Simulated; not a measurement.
The starting structures come from a database of crystals and need not be the phases stable at ambient conditions.

By PBEsol, the system below comes out a metal.

## Open channels of GaIr (Pm-3m, CsCl type, 2 atoms a cell, 13.9 Å³ an atom, -2 GPa at this level) against energy

The numbers are results of PBEsol (plane waves, PAW), not measurements.

Direction: normal of (001); mesh across the current 30×30; rigid bands, no spin-orbit coupling.

| E − E_F (eV) | G/A (10¹⁵ S/m²) |
|---|---|
| -1.5 | 0.98 |
| -1.3 | 0.68 |
| -1.1 | … |
| -0.9 | … |
| -0.7 | 0.53 |
| -0.5 | 0.46 |
| -0.3 | 0.43 |
| -0.1 | 0.38 |
| 0.1 | … |
| 0.3 | 0.96 |
| 0.5 | 1.0 |
| 0.7 | 1.1 |
| 0.9 | … |
| 1.1 | 1.1 |
| 1.3 | 1.1 |
| 1.5 | 1.0 |

Task: Some entries are withheld; supply them.

Result: 
- -1.1, G/A (10¹⁵ S/m²): 0.62
- -0.9, G/A (10¹⁵ S/m²): 0.57
- 0.1, G/A (10¹⁵ S/m²): 0.50
- 0.9, G/A (10¹⁵ S/m²): 1.2
